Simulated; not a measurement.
RbO2 (I4/mmm, No. 139, 3 atoms in the cell; start mp-12105)

All values below come from LDA (PAW).

Numerical settings: plane-wave cutoff 520 eV, 20×20×20 k mesh, Fermi–Dirac smearing 0.05 eV, spin-polarised start, scalar-relativistic PAW data made under PBE.

Cell (relaxed at this level):

RbO2 is taken in the tetragonal space group I4/mmm (No. 139), Pearson symbol tI6. Cell: a = b = 3.9511 Å, c = 6.6700 Å, α = β = γ = 90.00°. Rb on 2a sees 2 O at 2.678 Å and 8 O at 2.870 Å. O on 4e sees 1 O at 1.314 Å and 1 Rb at 2.678 Å and 4 Rb at 2.870 Å. (Neighbours: up to the widest gap in distance over summed covalent radii, below 1.35, at either atom; cation-cation and far metal-metal contacts left out.)
(The calculation used a cell of 3 atoms; values per cell refer to that cell.)

For RbO2 (I4/mmm, No. 139, 3 atoms in the cell; start mp-12105), the bulk modulus comes out as 34.4 GPa.

Note: the magnetic order was assumed, not searched for or taken from measurement; the bulk modulus is −V dP/dV from two relaxed cells at ±2 % in volume; the relaxation could not lower the start's symmetry, so the cell can be a saddle point above a distorted one.

Static lattice: no zero-point or thermal effects.

Computing time: very roughly 20 core-minutes.

A start named mp-… is a Materials Project structure, which need not be a measured phase.

The program is an electronic-structure code.
